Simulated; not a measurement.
Start from ZrN in the rock salt structure (space group Fm-3m, No. 225; a = 4.553 Å).

The other end (x = 1) is YN in the rock salt structure (space group Fm-3m, No. 225): 14.32 Å³/atom, gap 0.07 eV.

Calculations: Kohn–Sham DFT with the PBEsol functional, run with PAW and 420 eV plane waves, without spin-orbit coupling, earlier PAW set.

Before the change:

```
Item               Result
---------------  --------
Volume per atom  11.80 Å³
```

The change: Y replaces 25.0 % of the Zr, ordered in a cell of 8 atoms (starting symmetry I4/mmm) and fully relaxed.

Starting cell:

```
CELL_PARAMETERS angstrom
      0.00000    -4.63249     0.00000
      0.00000     0.00000    -4.63249
      4.63249     2.31624     2.31624
ATOMIC_POSITIONS crystal
  N  0.00000 0.00000 0.00000
  N  0.50000 0.50000 0.00000
  N  0.75000 0.25000 0.50000
  N  0.25000 0.75000 0.50000
  Y  0.75000 0.75000 0.50000
  Zr 0.25000 0.25000 0.50000
  Zr 0.50000 0.00000 0.00000
  Zr 0.00000 0.50000 0.00000
```

Q: Estimate the effect on the volume per atom.

A: The volume per atom goes up by 0.51 Å³, from 11.80 Å³ to 12.31 Å³.

Q: Predict the new mean first-shell distances.

A: The mean first-shell distances comes out as Zr–N 2.305 Å (end compound 2.276 Å), Y–N 2.321 Å (end compound 2.428 Å).

Q: Predict the new mixing energy.

A: The mixing energy amounts to +0.01 eV/atom (to 0.01 eV only: unlike meshes or grids).

Each cell is one ordered arrangement of few atoms, which overstates ordering effects compared with a random alloy. Whether these cells are dynamically stable was not tested. The final runs are not spin-polarised. An odd electron count without spin: YZr3N4 and ZrN. The zero or small gap of YN can change with the level of theory.
